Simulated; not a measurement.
# One base run on Ni3OF5 (P1, 18 atoms in the cell) and variants with one or two settings moved

```
CELL_PARAMETERS angstrom
      4.56718    -3.29307     0.00000
      4.56718     3.29307     0.00000
     -2.82559     0.00000     6.82859
ATOMIC_POSITIONS crystal
  Ni 0.65966 0.67898 0.16680
  Ni 0.31851 0.35608 0.84670
  Ni 0.68690 0.65006 0.65833
  Ni 0.32403 0.32113 0.32689
  Ni 0.97562 0.98960 0.48233
  Ni 0.99728 0.98906 0.00819
  O  0.30661 0.69952 0.99685
  O  0.70031 0.30226 0.99696
  F  0.35878 0.99052 0.66948
  F  0.66023 0.01451 0.32968
  F  0.01698 0.63455 0.32941
  F  0.99508 0.36028 0.68322
  F  0.23129 0.21958 0.03567
  F  0.77390 0.77273 0.95849
  F  0.55488 0.57553 0.36524
  F  0.42320 0.44889 0.63921
  F  0.88847 0.89815 0.69634
  F  0.12827 0.09856 0.31021
```
Moments meant for the start (each program seeds them in its own way; μB, in the order of the atoms Ni Ni Ni Ni Ni Ni O O F F F F F F F F F F): 2.0 2.0 2.0 2.0 2.0 2.0 0.0 0.0 0.0 0.0 0.0 0.0 0.0 0.0 0.0 0.0 0.0 0.0.

Base run A: LDA (PW92), default PAW files made with PBE, self-consistent single point.

Its settings: basis.ecutwfc = 420 eV; kpoints.mp_grid.grid = 3 3 3; hamiltonian.xc = lda; hamiltonian.pseudopotentials = {kind: paw} (the program's default PAW files); magnetization.spin_polarized = true; scf.occupations.method = cold; scf.occupations.width = 0.1 eV.

The starting cell comes from a database of computed structures (which also holds hypothetical and non-ambient phases and stackings), without a prior relaxation at this level. Its atoms were displaced at random from the sites of space group no. 12. The magnetic order is the one reached from the typed start; others were not searched systematically. The program warned that a starting moment was not kept. The program warned that, by what it read of turns of the moments, another magnetic order lies lower. In the base run, with a pressure of about -14 GPa the cell is away from its equilibrium volume at this level. In the base run, forces exceed 1 eV/Å. The program's pressure includes its estimate of the finite-basis (Pulay) stress. Without a gap this mesh is coarse (it stands for a supercell whose shortest vector is 17 Å).

ΔF is the free energy per atom less that of run A. Mixing settings don't change a given self-consistent solution: runs G and H ended in other magnetic states than A, as their net moments show, and their differences from A are those between states. The net moment also moves in D and E, so their differences can't be put down to smearing or k-mesh alone.

Runs:
- B: crystal.symmetry.detect: default → false
- C: scf.convergence.dr2_threshold: default (1e-07 eV) → 1e-10 eV
- D: scf.occupations.width: 0.1 eV → 0.05 eV
- E: kpoints.mp_grid.grid: 3 3 3 → 1 1 1; width narrowed by the program to 0.0424 eV
- F: opposed starting moments
- G: scf.mixing.algorithm: default (the program chose MSR1) → anderson; scf.mixing.beta: default → 0.7
- H: scf.mixing.preconditioner: default (the program chose Kerker) → kerker; scf.mixing.q_tf: default → 0.2

```tsv
run	ΔF (meV/atom)	pressure (GPa)	largest force (eV/Å)	size of the net moment (μB/atom)	k-points
A	0.00	-13.76	4.202	0.17	14
B	0.00	-13.76	4.202	0.17	14
C	0.00	-13.76	4.202	0.17	14
D	-5.6	-13.90	4.182	0.34	14
E	53.0	-14.37	4.036	0.22	1
F	-8.8	-14.11	3.857	0.01	14
G	-0.83	-13.72	4.108	0.48	14
H	7.4	-13.47	4.069	0.61	14
```

Run F against A: The free energy falls by 8.8 meV/atom, the pressure goes from -13.76 to -14.11 GPa, the largest force goes from 4.202 to 3.857 eV/Å and the size of the net moment goes from 0.17 to 0.01 μB/atom.

Run G against A: The free energy hardly moves (within 1 meV/atom), the pressure hardly changes (-13.76 to -13.72 GPa), the largest force goes from 4.202 to 4.108 eV/Å and the size of the net moment goes from 0.17 to 0.48 μB/atom.

Run H against A: The free energy goes up by 7.4 meV/atom, the pressure goes from -13.76 to -13.47 GPa, the largest force goes from 4.202 to 4.069 eV/Å and the size of the net moment goes from 0.17 to 0.61 μB/atom.

Keys are those of the program.
